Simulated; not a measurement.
Consider the following.

```
CELL_PARAMETERS angstrom
      3.92419     0.00000     0.00000
      0.00000     3.92419     0.00000
      0.00000     0.00000     3.92419
ATOMIC_POSITIONS crystal
  K  0.00000 0.00000 0.00000
  Nb 0.50000 0.50000 0.50000
  O  0.00000 0.50000 0.50000
  O  0.50000 0.00000 0.50000
  O  0.50000 0.50000 0.00000
```

All values below come from PBEsol with spin-orbit coupling, rigid bands (plane waves, PAW). Condition of this run: hydrostatic pressure 10 GPa (the target of the relaxation). Cell: cell and atoms relaxed with PBEsol, then loaded as said.

Task: What conductivity effective mass do dilute holes have at 300 K?

Result: 1.92 mₑ.

Task: Predict the electron conductivity mass (n e² τ/σ) at 300 K, by direction if it differs.

Result: 0.44 mₑ.

Task: And the band gap?

Result: 1.58 eV at this level; semilocal functionals usually fall short of the measured gap.

Rigid bands, one relaxation time for all states, no polarons.

KNbO3 under load (space group Pm-3m): a high-temperature phase held by its symmetry.
